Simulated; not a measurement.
Start from WSe₂ in the 2H-MoS2 type structure (space group P6_3/mmc, No. 194; a = 3.300 Å, c = 13.147 Å; layered, stacked along the Cartesian z axis). Axes: x lies along a and z along c of the hexagonal cell.

Level of theory: r2SCAN+rVV10 (plane waves to 500 eV, PAW, no SOC), earlier PAW set.

Before the change:

| Item | Value |
|---|---|
| Gap character | indirect, Γ → k = (0.182, 0.182, 0) in the run's primitive reciprocal basis |
| Band gap | 1.12 eV |
| Smallest direct gap | 1.61 eV |
| Pressure | -0.01 GPa |

It is then changed as follows: biaxial strain −1.55 %, plane normal [001], relaxed out of plane (Cartesian); in-plane vectors clamped, the third vector and the atoms free.

**Question.** What happens to the gap character?

**Answer.** It doesn't change: the gap stays indirect, with the valence band maximum at Γ and the conduction band minimum at the same k-mesh point between Γ and K.

**Question.** Predict the new band gap.

**Answer.** The band gap increases by 0.055 eV, from 1.12 eV to 1.18 eV.

**Question.** Estimate the effect on the smallest direct gap.

**Answer.** The smallest direct gap goes up by 0.214 eV to 1.83 eV.

**Question.** How does this affect the pressure?

**Answer.** The pressure (mean of the normal stresses, compression positive) goes up by 2.64 GPa, from -0.01 GPa to 2.63 GPa.

Spin-orbit coupling, missing from the scalar runs, can matter with W. Stability against distortions was not tested.

The program is a quantum-chemistry and plane-wave code.
